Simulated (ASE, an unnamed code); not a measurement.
One thermal frame of KMgF3 (cubic perovskite), cell K8Mg8F24, begun in the crystal structure [in the CHGNet run: it stayed crystalline; mean temperature 292 K (target 300 K); density 2.94 g/cm³, volume +7 % from the start crystal's], 300 K, computed in the unnamed code (plane waves, PAW) at several levels on the same positions and k-sampling (Γ only); no spin polarisation or spin-orbit coupling.

Warnings of the HSE06 run: stress exchange threshold loose, stress scf threshold loose. 

The frame comes from MD with CHGNet (ASE). The base level is PBE (cutoff 420 eV), whose static pressure on this k-sampling is 0.2 GPa. On the run's last frame a denser k-mesh moved the forces by 0.002 eV/Å rms, the static pressure by -0.06 GPa and the free energy by -2 meV/atom, which is about how far such values are converged. That check is the base level's; hybrids converge more slowly with the size of the cell. Differences between levels on one k-sampling err less than the absolute values. Cutoffs of the other levels: 500 eV for r2SCAN, the files' default (420 eV for most) otherwise. Volume per atom 13.60 Å³.

| level | static pressure less the base's (GPa) | rms force change from the base (eV/Å) | gap at the supercell's Γ (eV) | cost |
|---|---|---|---|---|
| PBE | 0 | 0 | 6.59 | (base) |
| r2SCAN | … | 0.02 | … | about 30 core-seconds (a rough figure) |
| HSE06 | … | 0.03 | 8.79 | roughly 100 core-seconds |

Q: Complete the blanks.

A: 
- r2SCAN, static pressure less the base's (GPa): -3.6
- r2SCAN, gap at the supercell's Γ (eV): 7.49
- HSE06, static pressure less the base's (GPa): -2.4

The unnamed code is a first-principles code.
